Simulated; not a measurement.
A (111) superlattice of 4 double layers of GaAs and 5 of InP (both in the zinc blende type), in-plane lattice that of InP; the cell holds Ga4As4In5P5. The layers are 13.1 Å (GaAs) and 17.2 Å (InP) thick, and the averaged potential energy of an electron has a slope of -1.4 MV/cm × e in GaAs.

Level of theory: PBE (plane waves to 420 eV, PAW). Scalar-relativistic, without spin–orbit coupling. Its k-point mesh 9×9×1, Fermi–Dirac width 0.01 eV. At this level the superlattice has no gap on the mesh, so free carriers can screen part of the fields.

Question: What slope does periodicity ask of InP if the potential steps at the two interfaces cancel, and what drop builds up across GaAs?

Answer: The potential must return over a period, so the slope in InP is −(-1.4) × 13.1 / 17.2 ≈ +1 MV/cm × e if the steps at the two interfaces cancel; the supercell shows +1.4. The drop across GaAs is 0.18 eV.
